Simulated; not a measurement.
## Cu on the 1x1 (101) surface of tetragonal HfO2 (a metastable polymorph) (cut with top plane O), one in a 1x1 cell, started at the site 'over O at depth 1.5 Å'

Host crystal: tetragonal HfO2, with a band gap (PBE, scalar-relativistic without spin-orbit coupling).

Computed with PBE (plane waves to 420 eV, PAW).

Slab: 19 atoms, 7.6 Å thick at the start under the adsorbate (thin: gaps and levels are the slab's own); k 6x3x1, smearing 0.01 eV, dipole-corrected; 8 atoms held, the rest relaxed; held to the start's symmetry, so lower structures may exist; spin-polarised, no spin-orbit, no U, no dispersion correction. The starting moment vanished. At the end it is bonded to one O, with Hf much farther off. In PBE this state lies 0.03 eV over the lowest of the starts that converged ('bridge O-O (span 4.0 Å)').

adsorption energy against an atom of fcc Cu: 2.31 eV
change of the step from the bottom to the top vacuum level, against the clean slab: 0.27 eV
energy released by relaxation: 0.37 eV
height of the binding atom over the mean of the host atoms within 0.3 Å of the top one: 1.562 Å
magnetic moment of the cell: 0.00 μB
nearest host atoms of the binding atom: O at 1.95 Å, Hf at 3.09 Å, O at 3.23 Å
largest move of a host atom: 0.16 Å
caution: the clean host was not checked against rearrangement in a larger or rattled cell
note: in the relaxation the adsorbate left its starting site by 1.1 Å
cost: about 18 core-minutes (a rough figure)

A negative adsorption energy means that the adsorbate is more stable on the surface than in its reference.
